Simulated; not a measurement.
A frame of ab initio MD of a melt of In21Ga21Zn21O84H on one leg of its quench (2089 K at the leg's start), 634 fs into this leg, kinetic temperature 1853 K, at a set volume. The leg lasts 0.6 ps and starts with fresh velocities, so the frame isn't in equilibrium. It is a model cell: composition and starting density were chosen by hand, and all elements were melted together. Formal charges leave 1 electron over.

```yaml
crystal:
  lattice:
    - [12.44759, 0.00000, 0.00000]
    - [0.00000, 12.44759, 0.00000]
    - [0.00000, 0.00000, 12.44759]
  atoms:
    - { symbol: In, position: [0.89855, 0.28754, 0.69841] }
    - { symbol: In, position: [0.60471, 0.59044, 0.97505] }
    - { symbol: In, position: [0.84268, 0.37051, 0.19281] }
    - { symbol: In, position: [0.58652, 0.35354, 0.95309] }
    - { symbol: In, position: [0.27842, 0.41623, 0.27416] }
    - { symbol: In, position: [0.51564, 0.83477, 0.04995] }
    - { symbol: In, position: [0.94255, 0.71229, 0.46262] }
    - { symbol: In, position: [0.06392, 0.98220, 0.78293] }
    - { symbol: In, position: [0.48641, 0.14231, 0.16277] }
    - { symbol: In, position: [0.08292, 0.29152, 0.89014] }
    - { symbol: In, position: [0.53832, 0.48972, 0.74498] }
    - { symbol: In, position: [0.39943, 0.85382, 0.40860] }
    - { symbol: In, position: [0.79704, 0.12565, 0.23525] }
    - { symbol: In, position: [0.73417, 0.86269, 0.20938] }
    - { symbol: In, position: [0.64209, 0.74250, 0.47700] }
    - { symbol: In, position: [0.35527, 0.10265, 0.89792] }
    - { symbol: In, position: [0.20752, 0.75859, 0.68897] }
    - { symbol: In, position: [0.69590, 0.25576, 0.45064] }
    - { symbol: In, position: [0.58772, 0.15149, 0.74527] }
    - { symbol: In, position: [0.01797, 0.94670, 0.27593] }
    - { symbol: In, position: [0.81699, 0.45067, 0.87664] }
    - { symbol: Ga, position: [0.35457, 0.72318, 0.89036] }
    - { symbol: Ga, position: [0.79952, 0.18106, 0.99308] }
    - { symbol: Ga, position: [0.85844, 0.93977, 0.97651] }
    - { symbol: Ga, position: [0.55750, 0.96066, 0.57837] }
    - { symbol: Ga, position: [0.83757, 0.06197, 0.72979] }
    - { symbol: Ga, position: [0.69074, 0.57799, 0.31104] }
    - { symbol: Ga, position: [0.24747, 0.54863, 0.53389] }
    - { symbol: Ga, position: [0.37677, 0.40346, 0.06229] }
    - { symbol: Ga, position: [0.99729, 0.10219, 0.09604] }
    - { symbol: Ga, position: [0.35584, 0.32655, 0.81086] }
    - { symbol: Ga, position: [0.00956, 0.53259, 0.03440] }
    - { symbol: Ga, position: [0.92754, 0.19913, 0.48664] }
    - { symbol: Ga, position: [0.96929, 0.54346, 0.67906] }
    - { symbol: Ga, position: [0.16381, 0.26259, 0.63571] }
    - { symbol: Ga, position: [0.56968, 0.78744, 0.77496] }
    - { symbol: Ga, position: [0.53761, 0.46887, 0.47077] }
    - { symbol: Ga, position: [0.14146, 0.85871, 0.96998] }
    - { symbol: Ga, position: [0.43191, 0.30612, 0.56554] }
    - { symbol: Ga, position: [0.42988, 0.68381, 0.59224] }
    - { symbol: Ga, position: [0.31404, 0.83093, 0.16806] }
    - { symbol: Ga, position: [0.86883, 0.80793, 0.67818] }
    - { symbol: Zn, position: [0.30282, 0.94654, 0.70018] }
    - { symbol: Zn, position: [0.21342, 0.10717, 0.06387] }
    - { symbol: Zn, position: [0.28181, 0.02827, 0.28319] }
    - { symbol: Zn, position: [0.07038, 0.75015, 0.19152] }
    - { symbol: Zn, position: [0.78411, 0.95582, 0.47978] }
    - { symbol: Zn, position: [0.07473, 0.01388, 0.52198] }
    - { symbol: Zn, position: [0.16919, 0.23689, 0.40769] }
    - { symbol: Zn, position: [0.21284, 0.48179, 0.79367] }
    - { symbol: Zn, position: [0.56347, 0.36021, 0.28505] }
    - { symbol: Zn, position: [0.48719, 0.65785, 0.23028] }
    - { symbol: Zn, position: [0.87455, 0.65841, 0.19267] }
    - { symbol: Zn, position: [0.64586, 0.01444, 0.92792] }
    - { symbol: Zn, position: [0.86828, 0.71744, 0.92559] }
    - { symbol: Zn, position: [0.29323, 0.65720, 0.33698] }
    - { symbol: Zn, position: [0.22053, 0.61671, 0.05165] }
    - { symbol: Zn, position: [0.05353, 0.53475, 0.33379] }
    - { symbol: Zn, position: [0.62889, 0.00809, 0.31875] }
    - { symbol: Zn, position: [0.16621, 0.80811, 0.45891] }
    - { symbol: Zn, position: [0.37060, 0.08948, 0.49102] }
    - { symbol: Zn, position: [0.77515, 0.45877, 0.54631] }
    - { symbol: Zn, position: [0.06246, 0.27311, 0.23620] }
    - { symbol: O, position: [0.44826, 0.01121, 0.05070] }
    - { symbol: O, position: [0.44755, 0.86945, 0.21119] }
    - { symbol: O, position: [0.42651, 0.39859, 0.70314] }
    - { symbol: O, position: [0.05941, 0.59366, 0.17365] }
    - { symbol: O, position: [0.84833, 0.96574, 0.28280] }
    - { symbol: O, position: [0.09123, 0.61091, 0.74608] }
    - { symbol: O, position: [0.77505, 0.53800, 0.19290] }
    - { symbol: O, position: [0.09595, 0.46256, 0.91210] }
    - { symbol: O, position: [0.13306, 0.35993, 0.34078] }
    - { symbol: O, position: [0.29128, 0.60067, 0.90722] }
    - { symbol: O, position: [0.62071, 0.38930, 0.54943] }
    - { symbol: O, position: [0.17981, 0.03151, 0.90712] }
    - { symbol: O, position: [0.35664, 0.80295, 0.01369] }
    - { symbol: O, position: [0.33172, 0.48851, 0.40248] }
    - { symbol: O, position: [0.07533, 0.18505, 0.02532] }
    - { symbol: O, position: [0.54560, 0.52955, 0.32763] }
    - { symbol: O, position: [0.33413, 0.66248, 0.18098] }
    - { symbol: O, position: [0.83956, 0.31067, 0.54058] }
    - { symbol: O, position: [0.09007, 0.96806, 0.10790] }
    - { symbol: O, position: [0.05300, 0.21579, 0.55204] }
    - { symbol: O, position: [0.85579, 0.06727, 0.06902] }
    - { symbol: O, position: [0.80100, 0.00447, 0.86689] }
    - { symbol: O, position: [0.25532, 0.86617, 0.30796] }
    - { symbol: O, position: [0.17831, 0.77417, 0.09995] }
    - { symbol: O, position: [0.90297, 0.56675, 0.95181] }
    - { symbol: O, position: [0.66264, 0.37767, 0.81308] }
    - { symbol: O, position: [0.74714, 0.25669, 0.12373] }
    - { symbol: O, position: [0.30486, 0.63204, 0.63743] }
    - { symbol: O, position: [0.47446, 0.47634, 0.94656] }
    - { symbol: O, position: [0.01411, 0.13861, 0.23341] }
    - { symbol: O, position: [0.93039, 0.03814, 0.49943] }
    - { symbol: O, position: [0.65868, 0.16769, 0.93880] }
    - { symbol: O, position: [0.26576, 0.47775, 0.12607] }
    - { symbol: O, position: [0.58721, 0.68235, 0.11250] }
    - { symbol: O, position: [0.88559, 0.22745, 0.34316] }
    - { symbol: O, position: [0.66387, 0.01556, 0.16456] }
    - { symbol: O, position: [0.75056, 0.17088, 0.70285] }
    - { symbol: O, position: [0.70388, 0.47516, 0.01588] }
    - { symbol: O, position: [0.46483, 0.34230, 0.43469] }
    - { symbol: O, position: [0.44198, 0.24432, 0.03035] }
    - { symbol: O, position: [0.55331, 0.88352, 0.90311] }
    - { symbol: O, position: [0.81614, 0.80000, 0.52923] }
    - { symbol: O, position: [0.16904, 0.02564, 0.63916] }
    - { symbol: O, position: [0.06665, 0.35303, 0.71365] }
    - { symbol: O, position: [0.61189, 0.90752, 0.44086] }
    - { symbol: O, position: [0.03635, 0.82732, 0.37778] }
    - { symbol: O, position: [0.41103, 0.99598, 0.79154] }
    - { symbol: O, position: [0.71263, 0.09096, 0.41959] }
    - { symbol: O, position: [0.56666, 0.76039, 0.62651] }
    - { symbol: O, position: [0.05510, 0.78294, 0.61456] }
    - { symbol: O, position: [0.17203, 0.08041, 0.38608] }
    - { symbol: O, position: [0.21435, 0.45370, 0.63026] }
    - { symbol: O, position: [0.73572, 0.57704, 0.44557] }
    - { symbol: O, position: [0.86946, 0.46176, 0.71127] }
    - { symbol: O, position: [0.91035, 0.79654, 0.07674] }
    - { symbol: O, position: [0.43993, 0.00421, 0.38461] }
    - { symbol: O, position: [0.72680, 0.36978, 0.34554] }
    - { symbol: O, position: [0.25697, 0.22521, 0.75063] }
    - { symbol: O, position: [0.92039, 0.60218, 0.33019] }
    - { symbol: O, position: [0.84281, 0.71332, 0.76276] }
    - { symbol: O, position: [0.39927, 0.76242, 0.76633] }
    - { symbol: O, position: [0.99745, 0.13376, 0.77300] }
    - { symbol: O, position: [0.57652, 0.21037, 0.28361] }
    - { symbol: O, position: [0.63892, 0.99911, 0.69955] }
    - { symbol: O, position: [0.48650, 0.24896, 0.82650] }
    - { symbol: O, position: [0.70679, 0.89698, 0.02290] }
    - { symbol: O, position: [0.60720, 0.63467, 0.81717] }
    - { symbol: O, position: [0.86063, 0.94930, 0.66360] }
    - { symbol: O, position: [0.15398, 0.62629, 0.43477] }
    - { symbol: O, position: [0.41256, 0.95051, 0.57512] }
    - { symbol: O, position: [0.29345, 0.23017, 0.53922] }
    - { symbol: O, position: [0.01231, 0.87735, 0.89951] }
    - { symbol: O, position: [0.70466, 0.74540, 0.31776] }
    - { symbol: O, position: [0.29653, 0.14206, 0.17513] }
    - { symbol: O, position: [0.47350, 0.72150, 0.46218] }
    - { symbol: O, position: [0.87404, 0.32025, 0.95816] }
    - { symbol: O, position: [0.53292, 0.55497, 0.57846] }
    - { symbol: O, position: [0.48857, 0.18000, 0.58649] }
    - { symbol: O, position: [0.42737, 0.36024, 0.20854] }
    - { symbol: O, position: [0.29412, 0.76309, 0.51260] }
    - { symbol: O, position: [0.95826, 0.58199, 0.54130] }
    - { symbol: O, position: [0.99130, 0.39754, 0.12815] }
    - { symbol: O, position: [0.23452, 0.83805, 0.82897] }
    - { symbol: O, position: [0.29580, 0.36915, 0.92774] }
    - { symbol: H, position: [0.07884, 0.61671, 0.81589] }
```

Method: PBE, scalar-relativistic without spin-orbit coupling (plane waves to 420 eV, PAW). Sampling: the zone centre alone; Fermi-Dirac width 0.1 eV; no spin polarisation, though the count of electrons is odd. One k-point is coarse where levels lie close to the Fermi energy, as here: forces can move by some tenths of an eV/Å on a denser mesh.

**Question.** Give the forces on the atoms.

**Answer.** 
```csv
atom,Fx,Fy,Fz
In1,0.63,-0.60,0.65
In2,-1.03,1.13,1.15
In3,-1.56,1.81,1.12
In4,-0.19,-3.85,1.43
In5,1.27,-0.92,-0.42
In6,0.69,1.67,1.85
In7,-0.36,0.95,-1.19
In8,1.83,1.45,-1.32
In9,-0.92,-0.25,-1.32
In10,-0.21,0.22,0.01
In11,3.87,2.08,-0.04
In12,0.13,0.77,0.02
In13,-1.03,0.33,1.23
In14,0.47,0.01,-2.81
In15,1.91,-1.43,0.27
In16,0.99,-0.49,0.63
In17,-1.69,-1.52,-0.90
In18,-1.53,-1.25,0.92
In19,-0.99,0.65,-0.96
In20,0.03,3.20,-0.99
In21,-2.45,-0.96,0.28
Ga22,-1.09,1.56,0.92
Ga23,-1.88,3.64,-1.01
Ga24,0.05,-3.14,2.19
Ga25,0.23,0.23,0.81
Ga26,-0.39,2.18,3.06
Ga27,1.23,-0.87,-1.48
Ga28,-0.60,-0.87,-3.01
Ga29,0.50,-1.55,-1.47
Ga30,0.01,-3.36,0.67
Ga31,1.05,-2.24,-1.89
Ga32,2.95,-3.67,2.12
Ga33,-0.76,-1.84,-2.65
Ga34,4.80,3.62,-1.40
Ga35,2.11,0.63,0.71
Ga36,-1.74,0.11,1.03
Ga37,-1.47,0.80,-3.58
Ga38,1.21,2.06,0.34
Ga39,-1.90,0.09,2.03
Ga40,1.84,-0.21,1.70
Ga41,-0.38,-2.06,-0.92
Ga42,1.55,3.53,-4.29
Zn43,0.76,1.57,-0.23
Zn44,-1.13,-0.89,-1.28
Zn45,0.08,0.72,0.42
Zn46,-1.98,-0.70,0.97
Zn47,1.35,0.77,0.18
Zn48,0.83,0.63,-0.03
Zn49,1.18,-2.77,2.32
Zn50,-0.45,0.96,0.06
Zn51,-0.19,0.34,-0.15
Zn52,-0.28,-0.60,-0.29
Zn53,0.04,-0.27,-0.25
Zn54,-0.91,-1.02,0.42
Zn55,0.39,0.57,-0.26
Zn56,-0.60,-1.38,0.31
Zn57,1.24,-1.05,0.52
Zn58,0.69,-0.17,0.29
Zn59,-2.57,1.16,0.69
Zn60,-1.35,-0.24,-0.16
Zn61,0.11,1.19,1.28
Zn62,-0.55,0.77,-0.92
Zn63,-0.54,2.05,-0.96
O64,0.00,1.09,-0.29
O65,1.34,-1.10,0.40
O66,-3.01,-1.72,-2.51
O67,0.11,0.68,-1.70
O68,0.62,-0.54,0.09
O69,0.64,-0.66,-5.19
O70,-0.24,0.27,0.26
O71,-0.82,0.28,0.97
O72,-0.71,1.73,-0.97
O73,-1.96,-1.50,0.53
O74,4.25,-2.97,1.89
O75,1.08,-0.27,1.45
O76,-0.08,0.00,0.10
O77,-0.53,3.32,2.49
O78,2.74,3.47,-2.67
O79,0.56,0.88,-1.04
O80,0.44,1.21,2.33
O81,0.37,-0.21,0.67
O82,-0.74,0.47,0.50
O83,1.09,0.03,-0.88
O84,1.12,-0.56,-0.26
O85,-0.08,1.41,-1.38
O86,-0.69,-0.01,-0.67
O87,0.69,0.78,-2.49
O88,-1.07,2.43,-0.73
O89,0.99,1.57,-1.65
O90,0.70,-1.56,0.16
O91,0.05,-1.19,2.16
O92,0.02,0.64,0.85
O93,-0.43,-2.27,0.09
O94,-0.75,1.54,-1.02
O95,0.63,-0.01,-0.24
O96,-0.93,0.19,-1.19
O97,-0.44,0.89,-0.21
O98,-0.24,0.68,0.13
O99,-0.56,0.71,2.61
O100,1.51,2.25,-0.38
O101,0.61,-1.77,-0.75
O102,0.13,0.83,-2.18
O103,0.42,1.12,-0.02
O104,0.94,-1.03,-3.87
O105,-0.74,0.13,0.09
O106,0.23,-1.69,1.35
O107,-1.61,-0.58,1.61
O108,0.67,0.02,1.50
O109,0.41,-1.11,0.11
O110,0.37,0.98,-0.01
O111,0.59,0.36,0.55
O112,0.50,1.69,1.79
O113,-0.20,1.10,-0.43
O114,-0.18,-0.38,0.45
O115,-0.75,-2.65,1.54
O116,-0.29,0.85,2.71
O117,-4.05,-2.76,1.42
O118,-0.64,-0.93,0.20
O119,-0.49,2.82,-2.17
O120,-0.47,1.80,-2.35
O121,-0.43,0.45,1.36
O122,0.16,1.37,0.47
O123,-0.69,-4.14,4.84
O124,3.64,0.23,-2.92
O125,-2.25,0.68,-0.16
O126,0.34,-1.67,-0.26
O127,-0.84,-1.23,-1.24
O128,-0.67,-0.78,0.78
O129,2.11,-1.42,0.78
O130,-0.36,0.82,-0.45
O131,1.40,-3.17,-1.60
O132,0.33,-0.56,-1.34
O133,-0.91,-0.43,0.31
O134,-1.60,0.28,-1.09
O135,-1.85,-0.41,0.25
O136,-0.15,-1.18,-0.84
O137,0.72,-0.26,1.72
O138,1.34,-0.85,-3.75
O139,0.77,-2.51,-1.14
O140,-1.91,3.57,3.38
O141,2.31,-2.77,1.18
O142,-0.70,0.62,-1.06
O143,-0.50,2.00,-0.41
O144,-0.09,-3.14,2.08
O145,0.39,-0.07,0.57
O146,-1.97,-0.15,1.54
O147,-1.89,0.33,1.26
H148,-1.12,0.39,5.63
```
(forces in eV/Å)
